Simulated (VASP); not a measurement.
# GaP: band gap against strain

GaP (zinc blende, F-43m, 20.180 Å³/atom and stress up to 0.24 GPa in the relaxed cell, cube axes along x, y and z) under an equal strain ε along x and y, with z held. r2SCAN in VASP (plane waves, PAW), 480 eV, 10×10×10 Γ-centred mesh, Gaussian smearing 0.05 eV; ions are relaxed, or left where forces stay under 0.02 eV/Å, within the symmetry of each cell. Gaps are the smallest on the run's k-mesh, which can miss an edge that lies off it, without spin-orbit coupling; in all rows the valence edge lies at Γ and the conduction edge at about 0.9 Å⁻¹ from Γ.

Here s stands for strain and Eg for gap.

| strain (%) | gap (eV) |
|---|---|
| -3.00 | ? |
| -1.50 | 1.73 |
| -1.00 | 1.77 |
| -0.50 | 1.82 |
| 0.00 | 1.86 |

Task: Using a straight line, estimate the missing Eg at s = -3.00 from the other rows, showing the fit.

Result: Means: s -0.75000, Eg 1.795. About the means, the sum of products is 0.11000 and the sum of squares of s is 1.2500; the slope is their ratio. Least squares gives Eg = 1.861 + 0.0880·s. Residuals (row less fit): 0.001, -0.003, 0.003, -0.001; standard error 0.003 (degrees of freedom: 2). Over these rows the gap moves by 8.8 ± 0.3 eV per unit strain. At the withheld row, Eg = 1.861 + 0.0880 × (-3.0) = 1.597 eV. The calculation gives 1.59 eV, 0.007 eV below the prediction (2.6 % of the range of Eg in the table). The row lies outside the fitted rows, so this is an extrapolation. The scatter of the fitted rows lies at the last printed digit.

Rows are the converged runs of the series near zero and its far end; series whose fitted rows scatter by over a few per cent of the range, as at a crossing or softening among them, aren't shown in this form, nor equations of state whose B0' disagrees with the runs' pressures. Most that stay on the fit to the last digits aren't either.
